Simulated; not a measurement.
## AlAs, response to strain

Base system: AlAs in the zinc blende structure (space group F-43m, No. 216).

```
AlAs
1.0
    0.00000     2.83733     2.83733
    2.83733     0.00000     2.83733
    2.83733     2.83733     0.00000
As Al
1 1
Cartesian
  4.25600   4.25600   4.25600
  0.00000   0.00000   0.00000
```

Cartesian axes are those of the cell as printed.

Strains are applied to the cell and any free atomic positions relax; under biaxial strain the out-of-plane vector relaxes too.

Levels (PAW): PBEsol (420 eV, scalar-relativistic without spin-orbit coupling); r2SCAN (500 eV, spin-orbit coupling left out); HSE06 (420 eV, without spin-orbit coupling).

Band gaps by level, all at the geometries relaxed with PBEsol:

```csv
case,PBEsol,r2SCAN,HSE06
base,1.34 eV,1.81 eV,2.09 eV
"biaxial strain +3.74 %, plane normal [001], relaxed out of plane",0.97 eV,1.40 eV,1.68 eV
"biaxial strain +3.56 %, plane normal [111], relaxed out of plane",1.12 eV,1.55 eV,1.84 eV
isotropic strain −1.79 %,1.25 eV,1.73 eV,2.00 eV
tensor shear ε_yz = −0.72 %,1.27 eV,1.73 eV,?
tensor shear ε_xy = −1.81 %,1.11 eV,?,?
```

Task: What belongs in the blanks?

Result: 
- tensor shear ε_yz = −0.72 %, HSE06: 2.01 eV
- tensor shear ε_xy = −1.81 %, r2SCAN: 1.57 eV
- tensor shear ε_xy = −1.81 %, HSE06: 1.85 eV

Single points use the geometry relaxed with PBEsol. The hybrid gap comes from the SCF mesh plus the semilocal run's edge points and a few special points and is an upper bound. No phonon test of stability was made.
